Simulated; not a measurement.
A zone-centre phonon calculation of MoS2 (P6_3/mmc, 6 atoms in the cell) with the program.

Level of theory: PBE (plane waves, PAW).

```
MoS2
1.0
    1.57210    -2.72296     0.00000
    1.57210     2.72296     0.00000
    0.00000     0.00000    12.23850
Mo S
2 4
Direct
  0.33333   0.66667   0.25000
  0.66667   0.33333   0.75000
  0.33333   0.66667   0.87900
  0.66667   0.33333   0.37900
  0.66667   0.33333   0.12100
  0.33333   0.66667   0.62100
```

Reference input (self-consistent single point, DFT, PBE, plane waves, default PAW files): basis.ecutwfc = 420 eV; kpoints.mp_grid.grid = 9 9 2; hamiltonian.xc = pbe; hamiltonian.pseudopotentials = {kind: paw} (the program's default PAW files); scf.occupations.method = fermi_dirac; scf.occupations.width = 0.01 eV. This run's input differs from it in these lines:

Input:
```diff
@@ -14,3 +14,3 @@
 basis:
-  ecutwfc: 420.0
+  ecutwfc: 295.0
 kpoints:
@@ -24,8 +24,7 @@
   occupations:
-    method: fermi_dirac
-    width: 0.01
-output:
-  forces: true
-  eigenvalues: true
-  stress: true
+    method: fixed
+phonons:
+  method: dfpt
+  dielectric: true
+  rigid_motions: translations
```

Log, with long lists cut:

```
SCF iter   1: F=—  HF=-13525.271977 eV  |F-HF|=—  |Δ(HF+E_count)|=         —  Δρ=6.43e-3  dr2=1.37e-2  ethr=1.77e-3  ⟨swp⟩=5.0  Hψ=5762  notcnv=0  defer=169
all-band conjugate gradients solve this SCF's bands
preconditioner: auto → Resta (q_TF=auto, 2.428 Å⁻¹)
SCF iter   2: F=—  HF=-13525.280420 eV  |F-HF|=—  |Δ(HF+E_count)|=   8.44e-3  Δρ=3.57e-3  dr2=3.40e-3  ethr=2.63e-5  ⟨swp⟩=2.2  Hψ=3016  notcnv=0  defer=198
   [... lines left out ...]
SCF iter   5: F=—  HF=-13525.285238 eV  |F-HF|=—  |Δ(HF+E_count)|=   6.78e-6  Δρ=3.01e-5  dr2=1.34e-6  ethr=2.17e-8  ⟨swp⟩=2.5  Hψ=2598  notcnv=0  defer=74
SCF iter   6: F=—  HF=-13525.285237 eV  |F-HF|=—  |Δ(HF+E_count)|=   1.14e-6  Δρ=6.25e-6  dr2=4.40e-8  ethr=2.57e-9  ⟨swp⟩=2.1  Hψ=2102  notcnv=0  defer=74
SCF iter   7: F=—  HF=-13525.285237 eV  |F-HF|=—  |Δ(HF+E_count)|=   4.30e-8  Δρ=1.26e-6  dr2=2.34e-9  ethr=8.46e-11  ⟨swp⟩=2.0  Hψ=2263  notcnv=0  defer=74
SCF iter   8: F=-13525.285237 eV  HF=-13525.285237 eV  |F-HF|=1.49e-10  |Δ(HF+E_count)|=   3.20e-9  Δρ=2.62e-7  dr2=8.56e-11  ethr=1.00e-12  ⟨swp⟩=10.9  Hψ=10790  notcnv=0
SCF 1 converged in 8 iterations: F = -13525.285237 eV  dr2 = 8.56e-11
DFPT response loops at Γ: preconditioner auto → Resta (q_TF=auto, 2.428 Å⁻¹)  ε∞=8.0 (no band partly filled) …
── the response to a field inside a basis, on 10×10×2 k-points: an SCF that follows is theirs, and a resumed run solves both again ──
Crystal: 6 atoms, lattice volume = 104.780 Å³
Bands: 27, of which v1, the nominal top of the filled ones, is band 26 counted from 1 (25 counted from 0)
k-points: 30 of 200 (irreducible under 8 space group operations)
Initial density: handed on by an earlier stage of this run
Initial wavefunctions: pseudopotential atomic-orbital guess (no wavefunctions were taken with the density)
   [... lines left out ...]
WARN: field response: ε∞ stands inside a basis, on 10×10×2 points …
Free energy (F): -13525.285237 eV
Fermi energy:    11.224549 eV
   [... lines left out ...]
         33.41      2             0.0000
         61.38      1             0.0000
        278.83      2             0.0000
   [... 8 lines left out ...]
  optical modes at Γ + LO–TO along q̂ = [0.0000, 0.0000, 1.0000]:
      ω (cm⁻¹)  modes    IR ((D/Å)²/amu)
         33.41      2             0.0000
         61.38      1             0.0000
        278.83      2             0.0000
   [... 7 lines left out ...]
```

The ground-state SCF converged in 8 iterations; with the second SCF, for the field response, the run took 13 in all.

Summary of the result:
- Free energy E − TS (on the zero of these files) = -13525.2852 eV
- Top of the valence band (on the code's own zero) = 11.22 eV
- Gap on the k-point mesh = 0.94 eV
- Zone-centre frequencies (cm⁻¹; negative means imaginary) = 0, 0, 0, 33, 33, 61, 279, 279, 281, 281, 377, 377, 377, 377, 398, 405, 460, 465
- ε∞ at this k-point mesh, which may be far from converged in small-gap cells (xx, yy, zz) = 15.3, 15.3, 6.92
- Born charges at this mesh (mean of the diagonal, e) = Mo -0.91, Mo -0.91, S 0.45, S 0.45, S 0.45, S 0.45

The starting cell has typed, rounded lattice constants, without a prior relaxation at this level. Its lattice was rescaled by up to half a per cent. The cutoff lies below the one recommended for these files. The frequencies listed for the zone centre hold no LO-TO term.

Cost on one core of a shared machine: roughly 3 min.
